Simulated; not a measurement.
The parent structure is ZnS in the zinc blende structure (space group F-43m, No. 216).

```xyz
2
Lattice="0.0000 2.7217 2.7217 2.7217 0.0000 2.7217 2.7217 2.7217 0.0000" Properties=species:S:1:pos:R:3 pbc="T T T"
S      4.0826     4.0826     4.0826
Zn     0.0000     0.0000     0.0000
```

Cartesian axes are those of the cell as printed.

Method: PBE/PAW, spin-orbit coupling left out, earlier PAW set.

Before the change:

Valence-band top at Γ: 0.00, 0.00, 0.00 eV
Band gap: 2.01 eV

Now apply this change: a pure shear with ε_xy = ε_yx = -0.0343, atoms relaxed at fixed cell.

Q: Predict the new valence-band top at Γ.

A: The valence-band top at Γ (three highest levels, from the VBM) changes from 0.00, 0.00, 0.00 eV to 0.00, -0.22, -0.35 eV.

Q: How does this affect the stress?

A: The stress (xx, yy, zz, yz, xz, xy; compression positive) is (0.10, 0.10, -0.01, 0.00, 0.00, 3.18) GPa.

Q: How does this affect the band gap?

A: The band gap falls by 0.24 eV, from 2.01 eV to 1.77 eV.

Q: Estimate the effect on the energy relative to the base.

A: The energy increases by 14 meV/atom.

The cells carry an imposed strain or load. Whether these cells are dynamically stable was not tested.
